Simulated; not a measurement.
Results of G0W0@PBEsol+SOC (plane waves, hard PAW, contour deformation, complete-basis limit, spin–orbit shift from PBEsol) for antifluorite Na2Te.

Numerical settings: largest k mesh 6×6×6 (not extrapolated in the mesh).

Cell (measured lattice):

Na2Te is taken in the cubic space group Fm-3m (No. 225), the anti-fluorite structure, Pearson symbol cF12. Conventional cell: a = b = c = 7.3000 Å, α = β = γ = 90.00°. Na on 8c sees 4 Te at 3.161 Å (tetrahedral). Te on 4a is surrounded by 8 Na at 3.161 Å (cubic). (Neighbours: up to the widest gap in distance over summed covalent radii, below 1.35, at either atom; cation-cation and far metal-metal contacts left out.)
(The calculation used a cell of 3 atoms; values per cell refer to that cell.)

**Question.** Estimate the band gap that the calculation returns.

**Answer.** 
- band gap: 3.19 eV

Note: spin–orbit coupling enters as the shift of the gap found with a semilocal functional; cell and atoms aren't relaxed at this level.

Static lattice: no zero-point or thermal effects.

Computing time: roughly 50 core-minutes.

The program is a code for electronic structure.
